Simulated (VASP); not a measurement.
# Pb: stress against strain

Pb (fcc, Fm-3m, 31.757 Å³/atom and stress up to 0.08 GPa in the relaxed cell, cube axes along x, y and z) under a strain ε along a cube axis (axis z), the other axes held. PBE in VASP (plane waves, PAW), 480 eV, 16×16×16 Γ-centred mesh, Methfessel-Paxton smearing 0.10 eV. Stress is positive for a compressed cell.

Here s stands for strain and y for stress zz.

```
strain (%)  stress zz (GPa)
----------  ---------------
-1.50                  0.83
-1.00                  0.54
-0.50                  0.29
0.00                   0.08
0.50                  -0.11
1.00                  -0.31
1.50                  -0.51
3.00                      ?
```

### Question
Using a straight line, estimate the missing y at s = 3.00 from the other rows, showing the fit.

### Answer
Means: s 0, y 0.116. About the means, the sum of products is -3.0600 and the sum of squares of s is 7.0000; the slope is their ratio. Least squares gives y = 0.116 - 0.4371·s. Residuals (row less fit): 0.058, -0.013, -0.045, -0.036, -0.007, 0.011, 0.030; standard error 0.040 (degrees of freedom: 5). The slope gives the elastic constant C11 = about 44 GPa. At the withheld row, y = 0.116 - 0.4371 × 3.0 = -1.195 GPa. The calculation gives -1.15 GPa, 0.045 GPa above the prediction (2.3 % of the range of y in the table). The row lies outside the fitted rows, so this is an extrapolation. From the scatter of the fitted rows alone, a prediction at this place has a standard error of 0.062 GPa, so the miss is 0.7 times that.

A polynomial of degree 2 through the 12 other runs of the series gives -0.99 there. In a metal these values are sensitive to mesh and smearing; energies are taken to zero smearing, stresses follow the free energy. Spin-orbit coupling is left out, which can shift these values for the heavy elements here. Rows are the converged runs of the series near zero and its far end, less any whose ions stayed unrelaxed beside relaxed ones; series whose fitted rows scatter by over a few per cent of the range, as at a crossing or softening among them, aren't shown in this form. Most that stay on the fit to the last digits aren't either.
